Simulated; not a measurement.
# A computed series for KMgF3: response to strain

The reference is KMgF$_{3}$ in the cubic perovskite structure (space group Pm-3m, No. 221).

```
CELL_PARAMETERS angstrom
      3.99125     0.00000     0.00000
      0.00000     3.99125     0.00000
      0.00000     0.00000     3.99125
ATOMIC_POSITIONS crystal
  K  0.50000 0.50000 0.50000
  Mg 0.00000 0.00000 0.00000
  F  0.00000 0.50000 0.00000
  F  0.50000 0.00000 0.00000
  F  0.00000 0.00000 0.50000
```

Cartesian axes are those of the cell as printed.

Strains are applied to the cell and any free atomic positions relax; under biaxial strain the out-of-plane vector relaxes too.

All numbers come from PBEsol (PAW; 420 eV plane waves; no spin-orbit coupling).

```tsv
variant	band gap	space group	gap character
base	7.12 eV	Pm-3m (No. 221)	indirect, R → Γ
biaxial strain −2.53 %, plane normal [110], relaxed out of plane	7.35 eV	Cmmm (No. 65)	indirect, T → Γ
biaxial strain −0.95 %, plane normal [111], relaxed out of plane	7.21 eV	R-3m (No. 166)	indirect, T → Γ
isotropic strain −1.62 %	7.49 eV	Pm-3m (No. 221)	indirect, R → Γ
isotropic strain −1.34 %	[?]	Pm-3m (No. 221)	indirect, R → Γ
```

### Question
Some entries are withheld; estimate them.

### Answer

- isotropic strain −1.34 %, band gap: 7.42 eV

No phonon test of stability was made. k-point labels follow each cell's own Brillouin zone.
